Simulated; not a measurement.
Consider this model of amorphous Ga₂₄O₃₅F₂.

```yaml
crystal:
  lattice:
    - [9.12926, 0.00000, 0.00000]
    - [0.00000, 9.12926, 0.00000]
    - [0.00000, 0.00000, 9.12926]
  atoms:
    - { symbol: Ga, position: [0.62112, 0.75893, 0.34644] }
    - { symbol: Ga, position: [0.44454, 0.21537, 0.15102] }
    - { symbol: Ga, position: [0.65141, 0.89499, 0.69841] }
    - { symbol: Ga, position: [0.96190, 0.40163, 0.79594] }
    - { symbol: Ga, position: [0.09268, 0.20684, 0.54342] }
    - { symbol: Ga, position: [0.33415, 0.98834, 0.91124] }
    - { symbol: Ga, position: [0.02478, 0.96684, 0.74690] }
    - { symbol: Ga, position: [0.11253, 0.72010, 0.93776] }
    - { symbol: Ga, position: [0.19835, 0.40107, 0.03933] }
    - { symbol: Ga, position: [0.29132, 0.74446, 0.53120] }
    - { symbol: Ga, position: [0.43679, 0.09788, 0.49745] }
    - { symbol: Ga, position: [0.85928, 0.29526, 0.06738] }
    - { symbol: Ga, position: [0.30551, 0.39691, 0.68060] }
    - { symbol: Ga, position: [0.44074, 0.52253, 0.24884] }
    - { symbol: Ga, position: [0.55583, 0.39888, 0.90145] }
    - { symbol: Ga, position: [0.74024, 0.10568, 0.33230] }
    - { symbol: Ga, position: [0.80554, 0.46291, 0.39210] }
    - { symbol: Ga, position: [0.89006, 0.91230, 0.12159] }
    - { symbol: Ga, position: [0.51659, 0.73866, 0.97372] }
    - { symbol: Ga, position: [0.19560, 0.99507, 0.28034] }
    - { symbol: Ga, position: [0.58397, 0.56740, 0.63486] }
    - { symbol: Ga, position: [0.08931, 0.64937, 0.27822] }
    - { symbol: Ga, position: [0.94124, 0.67687, 0.62170] }
    - { symbol: Ga, position: [0.72925, 0.23960, 0.65663] }
    - { symbol: O, position: [0.21541, 0.05331, 0.76454] }
    - { symbol: O, position: [0.81783, 0.10830, 0.13836] }
    - { symbol: O, position: [0.78661, 0.26321, 0.45545] }
    - { symbol: O, position: [0.06852, 0.12599, 0.36456] }
    - { symbol: O, position: [0.50249, 0.71205, 0.17770] }
    - { symbol: O, position: [0.53600, 0.14176, 0.31903] }
    - { symbol: O, position: [0.33378, 0.93075, 0.43061] }
    - { symbol: O, position: [0.30374, 0.36337, 0.21111] }
    - { symbol: O, position: [0.30685, 0.78182, 0.93701] }
    - { symbol: O, position: [0.87532, 0.43306, 0.20587] }
    - { symbol: O, position: [0.30667, 0.05911, 0.11448] }
    - { symbol: O, position: [0.11478, 0.79949, 0.62047] }
    - { symbol: O, position: [0.79163, 0.51593, 0.61418] }
    - { symbol: O, position: [0.76123, 0.90090, 0.32027] }
    - { symbol: O, position: [0.56827, 0.77194, 0.55306] }
    - { symbol: O, position: [0.04067, 0.30158, 0.96419] }
    - { symbol: O, position: [0.09474, 0.39117, 0.63765] }
    - { symbol: O, position: [0.59389, 0.59814, 0.85218] }
    - { symbol: O, position: [0.06210, 0.84936, 0.22549] }
    - { symbol: O, position: [0.27628, 0.63108, 0.35730] }
    - { symbol: O, position: [0.60428, 0.54578, 0.38725] }
    - { symbol: O, position: [0.12279, 0.58399, 0.08958] }
    - { symbol: O, position: [0.84619, 0.85195, 0.68697] }
    - { symbol: O, position: [0.37241, 0.58375, 0.63197] }
    - { symbol: O, position: [0.94559, 0.62143, 0.41600] }
    - { symbol: O, position: [0.93558, 0.14734, 0.67889] }
    - { symbol: O, position: [0.77314, 0.32303, 0.86940] }
    - { symbol: O, position: [0.99977, 0.60224, 0.81334] }
    - { symbol: O, position: [0.30563, 0.24177, 0.54239] }
    - { symbol: O, position: [0.54197, 0.91313, 0.86946] }
    - { symbol: O, position: [0.56338, 0.38783, 0.10919] }
    - { symbol: O, position: [0.33210, 0.40885, 0.88544] }
    - { symbol: O, position: [0.01103, 0.89999, 0.94579] }
    - { symbol: O, position: [0.55158, 0.35772, 0.68866] }
    - { symbol: O, position: [0.60921, 0.07346, 0.60811] }
    - { symbol: F, position: [0.49381, 0.17312, 0.94318] }
    - { symbol: F, position: [0.76148, 0.77263, 0.05343] }
```

Methods: PBE, scalar-relativistic without spin-orbit coupling; r2SCAN, scalar-relativistic without spin-orbit coupling; HSE06, scalar-relativistic without spin-orbit coupling. Neutral PBE cell, which sets geometry, pressure and energy: sampling: a 2×2×2 Γ-centred mesh; Fermi-Dirac width 0.02 eV; no spin polarisation. Exact exchange is cut at the faces of this 9 Å cell, which leaves hybrid gaps a finite-size error.

A CHGNet melt-quench gave the starting glass, which DFT then relaxed. O and F atoms were pushed apart under 1.9 Å during the dynamics, to hinder bonds among them. The hot cell started wider than the set density and was brought back towards it in steps. It is the lowest in DFT energy of 2 quenches. It is a model cell: composition and starting density were chosen by hand, and all elements were melted together. No dispersion term was used. Its density started from a set value of 4.96 and ended at 4.96 g/cm³. The simulated quench (nominally 220 K/ps over its main leg) is rapid and tends to freeze in more defects than a deposited or slowly cooled glass has. Values belong to this one cell and scatter from quench to quench. The volume was held where the preparation left it.

Give the pressure and the spacing of the highest filled and lowest empty levels.


```yaml
Pressure on a 2×2×2 Γ-centred mesh: -0.57 GPa
Largest force and stress component on that mesh (the relaxation ran on the zone centre alone): 0.06 eV/Å and 2.4 GPa
Level gap on a 2×2×2 Γ-centred mesh (PBE): 1.51 eV
Level gap at the zone centre (PBE): 1.48 eV
Level gap at the zone centre (r2SCAN): 2.03 eV
Level gap at the zone centre (HSE06): 3.17 eV
Distance between the nearest levels spread over more than a fifth of the atoms or a third of the atoms of their main element (six at least) (PBE, zone centre): 2.06 eV
```

At PBE and the zone centre, how localised are the states just below and above the Fermi level (participation number: the atoms over which a state spreads)?

The highest filled state is spread over 2.3 atoms' worth, largest on O25, with weights by element (charge in smoothed Voronoi cells) O 0.95, Ga 0.05, F 0.00. The lowest empty state is spread over 56.2 atoms' worth, largest on Ga1, with weights by element (charge in smoothed Voronoi cells) O 0.50, Ga 0.47, F 0.02.

At PBE the levels at the filled edge of the gap are localised (band-tail or defect states), and the nearest spread-out levels lie 2.1 eV apart at the zone centre.

Cut-offs for bonds: Ga-Ga 2.68 Å, Ga-O 2.36 Å, Ga-F 2.15 Å, O-O 1.58 Å, O-F 1.48 Å, F-F 1.37 Å. Two cations that share two anions don't count as bonded, nor two that share one unless they lie closer than Ga-Ga 2.61 Å.

Added carriers, by PBE, scalar-relativistic without spin-orbit coupling on the zone centre alone. Charged cells keep the cell fixed and stand in a uniform background, with no image correction, at a width of 0.01 eV; where the count is odd the moment is locked at 1 μB, unless the neutral cell bore moments. Each starts from the undistorted neutral geometry alone. PBE's self-interaction favours spread-out carriers, so it can miss traps that a hybrid finds.

What happens at PBE when the cell takes an extra electron and the atoms relax?

Relaxation lowers the charged cell by 0.01 eV. The largest moves are O28 0.03 Å, O53 0.02 Å, O32 0.02 Å, Ga16 0.02 Å. The level that holds the added charge spreads over 56.0 atoms' worth, most on Ga1 (weight 0.03): a carrier spread over the cell. No bond crosses its cut-off with a change of over 0.15 Å (metal-metal contacts aside). Made neutral again at that geometry, the cell lies +0.01 eV from the neutral start.

What happens at PBE when the cell takes a hole and the atoms relax?

Relaxation lowers the charged cell by 0.38 eV. The largest moves are O34 0.63 Å, F60 0.31 Å, O46 0.17 Å, O49 0.16 Å. The level that was emptied spreads over 3.0 atoms' worth, most on O34 (weight 0.45): a localised (trapped) carrier, which neighbours of that atom can share. No bond crosses its cut-off with a change of over 0.15 Å (metal-metal contacts aside). Made neutral again at that geometry, the cell lies +0.98 eV from the neutral start (a closed shell was imposed there, with levels 0.10 eV apart, so this is an upper bound).
